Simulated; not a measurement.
AgCl: strain along the normal

AgCl (rock salt, Fm-3m, 22.087 Å³/atom at rest) under an equal strain ε in the (111) plane with the normal axis free, as in a coherent film. PBE in a plane-wave DFT program (PAW, default set), 420 eV, 10×10×10 Γ-centred mesh, Fermi-Dirac smearing 0.05 eV; ions are relaxed within the symmetry of each cell.

Here s stands for strain and y for normal strain.

| strain (%) | normal strain (%) |
|---|---|
| -1.25 | 1.87 |
| -0.83 | 1.25 |
| -0.42 | 0.63 |
| 0.00 | 0.00 |
| 0.42 | -0.63 |
| 0.83 | -1.25 |
| 1.25 | -1.89 |
| 2.50 | ? |

Taking a straight line for y over the 7 complete rows: Means: s 0, y -0.003. About the means, the sum of products is -7.3042 and the sum of squares of s is 4.8556; the slope is their ratio. Least squares gives y = -0.003 - 1.5043·s. Residuals (row less fit): -0.007, 0.004, 0.001, 0.003, 0.005, 0.002, -0.007; standard error 0.006 (degrees of freedom: 5). The slope, -1.50 ± 0.00, is the elastic response of the normal axis.

Problem. What does the fit predict for y at s = 2.50, and how far is the calculated value from it?

Solution. y = -0.003 - 1.5043 × 2.50 = -3.764%. The calculation gives -3.77%, 0.006% below the prediction (0.1 % of the range of y in the table). The row lies outside the fitted rows, so this is an extrapolation. The fitted rows leave residuals of up to 0.007%, about as small as the rounding of the table, so neither they nor this difference show a clear curvature.

Rows are the converged runs of the series near zero and its far end; series whose fitted rows scatter by over a few per cent of the range, as at a crossing or softening among them, aren't shown in this form. Most that stay on the fit to the last digits aren't either.
